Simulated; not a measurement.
Start from InAs in the zinc blende structure (space group F-43m, No. 216; a = 6.087 Å).

The change: every In is replaced by Ga, then cell and atoms are relaxed.

Levels (PAW, earlier PAW set): PBEsol (420 eV, spin-orbit coupling left out); PBEsol+SOC (420 eV, with spin-orbit coupling).

The geometry is relaxed with PBEsol.

- PBEsol valence-band top at Γ = 0.00, 0.00, 0.00 eV
- PBEsol band gap = 0.42 eV
- PBEsol width of the top valence band = 3.36 eV

With PBEsol+SOC at the same geometry, the valence-band top at Γ (three highest Kramers pairs, from the VBM) goes from 0.00, 0.00, 0.00 eV to 0.00, 0.00, -0.34 eV; the hole mass (degenerate bands, along [100]) amounts to 0.028, 0.32 mₑ (at Γ); the band gap shrinks by 0.11 eV (0.42 eV → 0.31 eV); the width of the top valence band grows by 0.09 eV to 3.45 eV. The threefold valence maximum splits by Δso ≈ 0.34 eV.

Single points use the geometry relaxed with PBEsol. The spin-orbit shifts are approximate. Masses are band curvatures over ±0.01 Å⁻¹ around the edge. Stability against distortions was not tested. The runs without spin-orbit coupling are not spin-polarised. The zero or small gap of InAs can change with the level of theory.
